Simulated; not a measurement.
The reference is WS₂ in the 2H-MoS2 type structure (space group P6_3/mmc, No. 194; a = 3.115 Å, c = 11.773 Å; layered, stacked along the Cartesian z axis). Axes: x lies along a and z along c of the hexagonal cell.

Modification: the cell is stretched by 4.71 % along y with no lateral relaxation; the atoms relax in the strained cell.

Levels (PAW): PBEsol-D3(BJ) (420 eV, no spin-orbit coupling); r2SCAN (500 eV, without spin-orbit coupling).

The geometry is relaxed with PBEsol-D3(BJ).

| Quantity | Result |
|---|---|
| PBEsol-D3(BJ) lowest conduction level above the VBM at special points | Σ₀ 0.84 eV; C₀ 0.84 eV; E₀ 0.85 eV; A₀ 0.85 eV |
| PBEsol-D3(BJ) smallest direct gap | 1.61 eV |
| PBEsol-D3(BJ) width of the top valence band | 2.10 eV |

With r2SCAN at the same geometry, the lowest conduction level above the VBM at special points goes from Σ₀ 0.84 eV; C₀ 0.84 eV; E₀ 0.85 eV; A₀ 0.85 eV to Σ₀ 0.93 eV; C₀ 0.93 eV; E₀ 0.93 eV; A₀ 0.93 eV; the smallest direct gap increases by 0.138 eV to 1.74 eV; the width of the top valence band grows by 0.09 eV, from 2.10 eV to 2.19 eV.

Single points use the geometry relaxed with PBEsol-D3(BJ). With W present, leaving out spin-orbit coupling can change the band edges. Whether these cells are dynamically stable was not tested. k-point labels follow each cell's own Brillouin zone.
